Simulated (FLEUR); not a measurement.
# Convergence study of the basis cutoff for HfO₂ (I4mm, 3 atoms in the cell)

```
HfO2
1.0
    0.00000     2.53238     2.53238
    2.53238     0.00000     2.53238
    2.53238     2.53238     0.00000
Hf O
1 2
Direct
  0.00987   0.00987   0.99013
  0.25000   0.25000   0.25000
  0.75000   0.75000   0.75000
```

Method of the run: PBE, all-electron FLAPW (FLEUR), scalar-relativistic valence run with FLEUR.

Base settings: Kmax = 4.5 1/bohr; GmaxXC = 18 1/bohr; xcFunctional = pbe; jspins = 1; l_soc = F; mode = hist; fermiSmearingEnergy = 0.00073499 Htr; mesh (inpgen div1-3) = 3 3 3; inpgen gamma flag = false; Gmax = 18 1/bohr.

Moved along: Gmax, GmaxXC.

The second cell is the first with its lattice scaled by 0.98.

The mesh stays at the base's, so the ladder's end is converged at best in this setting alone.

Only quantities that move along the ladder and can be compared are tabulated; the gap is left out on so coarse a mesh.

The starting cell has typed, rounded lattice constants, without a prior relaxation at this level. Its lattice was rescaled by up to half a per cent. One atom was moved a little off its site on purpose. Values depend on the basis (sphere radii, cutoffs, local orbitals), which need not be converged.

Steps (Kmax): 2.66 1/bohr; 2.85 1/bohr; 3.02 1/bohr; 3.18 1/bohr; 3.34 1/bohr; 3.49 1/bohr; 3.76 1/bohr; 4.02 1/bohr; 4.27 1/bohr; 4.5 1/bohr; 4.72 1/bohr; 4.93 1/bohr; 5.23 1/bohr; 5.51 1/bohr; 5.95 1/bohr.

Problem. What is the coarsest Kmax that holds the energy of the compressed cell less the first within 0.2 meV/atom of the last step, with all finer ones?

Solution. 5.51 1/bohr; the step before is off by 2.7 meV/atom.

Problem. What is the coarsest Kmax that holds the forces within 0.01 eV/Å of the last step, with all finer ones?

Solution. 4.72 1/bohr; the step before is off by 0.012 eV/Å.

Problem. What is the coarsest Kmax that holds the free energy within 5 meV/atom?

Solution. Not settled: the last two steps still differ by 13 meV/atom, over half the tolerance, so the ladder does not show it.

| Kmax | free energy less the last step's (meV/atom) | energy of the compressed cell less the first (meV/atom) | largest difference of a force vector from the last step's (eV/Å) |
|---|---|---|---|
| 2.66 1/bohr | 15255.57 | -427.73 | 1.326 |
| 2.85 1/bohr | 10687.33 | 414.81 | 0.968 |
| 3.02 1/bohr | 7097.71 | -218.92 | 0.307 |
| 3.18 1/bohr | 4905.14 | 378.41 | 0.104 |
| 3.34 1/bohr | 3425.39 | 38.39 | 0.022 |
| 3.49 1/bohr | 2399.68 | 77.96 | 0.027 |
| 3.76 1/bohr | 1394.03 | -33.74 | 0.003 |
| 4.02 1/bohr | 750.59 | -18.61 | 0.013 |
| 4.27 1/bohr | 368.55 | 50.60 | 0.004 |
| 4.5 1/bohr | 202.15 | 61.76 | 0.012 |
| 4.72 1/bohr | 120.21 | 53.55 | 0.005 |
| 4.93 1/bohr | 66.79 | 59.25 | 0.006 |
| 5.23 1/bohr | 31.26 | 54.50 | 0.006 |
| 5.51 1/bohr | 12.97 | 57.20 | 0.001 |
| 5.95 1/bohr | 0.00 | 57.16 | 0.000 |
